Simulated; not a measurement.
A 95-atom cell of Al on the Si site + C vacancy in 4H silicon carbide, charge 0, off equilibrium (a step of a relaxation). Level of theory: PBE, PAW (plane waves to 420 eV). 2×2×2 shifted k-points, spin-polarised from a moment of 1 μB. The relaxation began from the geometry relaxed at the charge before, with small random moves.

```
95
Lattice="9.282 0.000 0.000 0.000 10.718 0.000 0.000 0.000 10.129" Properties=species:S:1:pos:R:3 pbc="T T T"
Si     0.024     0.005     5.076
Si    -0.128    -0.032    10.096
Al     0.028     1.732     2.550
Si    -0.003     3.572     7.600
Si     1.523     0.886     7.622
Si     1.549     2.665     5.077
Si     1.539     2.685    10.142
Si     1.554     4.452     2.528
C     -0.012    -0.014     6.977
C      0.010     1.766     4.516
C     -0.009     3.573     9.502
C      1.482     0.868     9.572
C      1.611     2.690     1.870
C      1.549     2.673     6.986
C      1.553     4.457     4.439
Si     0.007     5.351     5.058
Si    -0.005     5.359    10.128
Si     0.015     7.149     2.531
Si    -0.004     8.926     7.591
Si     1.545     6.248     7.603
Si     1.564     8.026     5.080
Si     1.545     8.045    10.138
Si     1.612     9.852     2.612
C      0.006     5.361     1.895
C      0.001     5.359     6.958
C      0.015     7.144     4.432
C     -0.015     8.915     9.506
C      1.541     6.258     9.509
C      1.545     8.071     1.906
C      1.546     8.033     6.976
C      1.585     9.811     4.496
Si     3.117     0.008     5.087
Si     3.072    -0.004    10.144
Si     3.108     1.805     2.530
Si     3.095     3.573     7.598
Si     4.637     0.901     7.591
Si     4.648     2.683     5.057
Si     4.630     2.691    10.127
Si     4.647     4.478     2.526
C      3.129     0.013     1.905
C      3.087     0.006     6.987
C      3.102     1.786     4.440
C      3.086     3.574     9.492
C      4.607     0.901     9.496
C      4.645     2.694     1.895
C      4.641     2.683     6.955
C      4.648     4.470     4.431
Si     3.098     5.354     5.061
Si     3.089     5.359    10.130
Si     3.098     7.157     2.535
Si     3.092     8.933     7.602
Si     4.639     6.253     7.592
Si     4.649     8.040     5.062
Si     4.634     8.040    10.124
Si     4.649     9.826     2.536
C      3.096     5.372     1.898
C      3.092     5.359     6.960
C      3.104     7.143     4.436
C      3.085     8.935     9.506
C      4.634     6.256     9.497
C      4.649     8.046     1.895
C      4.638     8.041     6.959
C      4.658     9.827     4.436
Si     6.207     0.013     5.031
Si     6.148     0.008    10.113
Si     6.187     1.812     2.515
Si     6.182     3.579     7.591
Si     7.721     0.901     7.572
Si     7.748     2.674     5.061
Si     7.712     2.697    10.127
Si     7.743     4.448     2.518
C      6.171     0.020     1.876
C      6.187    -0.001     6.937
C      6.194     1.795     4.422
C      6.170     3.584     9.486
C      7.676     0.914     9.470
C      7.696     2.680     1.862
C      7.728     2.689     6.961
C      7.744     4.461     4.427
Si     6.198     5.359     5.053
Si     6.181     5.362    10.122
Si     6.194     7.156     2.529
Si     6.186     8.935     7.580
Si     7.733     6.253     7.580
Si     7.753     8.048     5.030
Si     7.720     8.026    10.110
Si     7.728     9.855     2.425
C      6.199     5.373     1.891
C      6.186     5.365     6.950
C      6.200     7.152     4.428
C      6.179     8.936     9.490
C      7.728     6.250     9.486
C      7.758     8.053     1.875
C      7.734     8.048     6.940
C      7.780     9.848     4.360
```

Problem. Which atoms (counted from 1) feel the largest forces, and how much energy is released by the end of this relaxation?

Solution. 
```tsv
atom	Fx	Fy	Fz	size (eV/Å)
Si2	0.26	0.23	0.11	0.36
Si87	0.17	-0.14	0.20	0.30
C12	0.10	0.03	-0.20	0.22
C95	-0.12	-0.04	0.17	0.21
Al3	0.00	0.11	-0.16	0.20
C40	-0.17	0.05	0.03	0.18
```
Relaxation lowers the energy by 0.027 eV.
